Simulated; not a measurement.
## SrTiO3: response to strain and stress

Take SrTiO3 in the cubic perovskite structure (space group Pm-3m, No. 221; a = 3.936 Å) as the base. Axes: x, y, z lie along the cube axes.

Strains are applied to the cell and any free atomic positions relax; under biaxial strain the out-of-plane vector relaxes too; under stress the whole cell relaxes.

Calculations: PBE, scalar-relativistic without spin-orbit coupling, earlier PAW set.

Candidates:
(a) uniaxial stress, 8 GPa compression along x
(b) strain tensor (xx, yy, zz, yz, xz, xy) = (+1.34, −1.70, +0.83, +0.64, −0.08, −0.89) %
(c) isotropic strain −5.78 %
(d) biaxial strain +0.75 %, plane normal [001], relaxed out of plane

Notes on the quantities. energy relative to the base: free energy F.

Order them by energy relative to the base, highest first.

(c) isotropic strain −5.78 % (+0.239 eV/atom), (a) uniaxial stress, 8 GPa compression along x (+7.7 meV/atom), (b) strain tensor (xx, yy, zz, yz, xz, xy) = (+1.34, −1.70, +0.83, +0.64, −0.08, −0.89) % (+6.5 meV/atom), (d) biaxial strain +0.75 %, plane normal [001], relaxed out of plane (+1.5 meV/atom)

Stability under load was not tested beyond the relaxation. All final runs are without spin polarisation. Many cubic perovskites are stable only at high temperature; tilts and polar distortions were not tested.
